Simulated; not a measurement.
```
CELL_PARAMETERS angstrom
      3.37198     0.00000     0.00000
     -1.68599     2.92022     0.00000
      0.00000     0.00000    26.82000
ATOMIC_POSITIONS crystal
  S  0.66667 0.33333 0.34013
  Ti 0.00000 0.00000 0.39357
  S  0.33333 0.66667 0.44658
  S  0.66667 0.33333 0.55334
  Ti 0.33333 0.66667 0.60653
  S  0.00000 0.00000 0.65985
```

Levels used, each named beside its values: PBE+D3(BJ) (plane waves to 420 eV, PAW); PBE (plane waves to 420 eV, PAW); r2SCAN (plane waves to 500 eV, PAW). Geometries and values that name no level are of the first. Scalar-relativistic, without spin–orbit coupling; the runs are not spin-polarised. Its k-point mesh 15×15×1, Fermi–Dirac width 0.05 eV. A dipole correction is on.

Task: Name the layers and their stacking, and give its binding.

Result: 2 layers of TiS2, started at antiparallel, shifted by (1/3,2/3) (TiS2 octahedral (1T); facing atoms over hollows or bridges).
The step of the vacuum level across the stack (top less bottom) is -0.06 eV. The interaction energy of the frozen layers comes out as -28.3 meV/Å² and the interaction energy without the D3 term at this geometry comes out as +5.2 meV/Å². The interaction energy at r2SCAN, without a dispersion term, at this geometry comes out as -2.0 meV/Å², the spacing and interaction energy when relaxed at plain PBE (a flat surface, so the spacing is loose) is 3.9 Å and -0.7 meV/Å² and the work functions of the lower and upper faces is 5.83 and 5.78 eV.
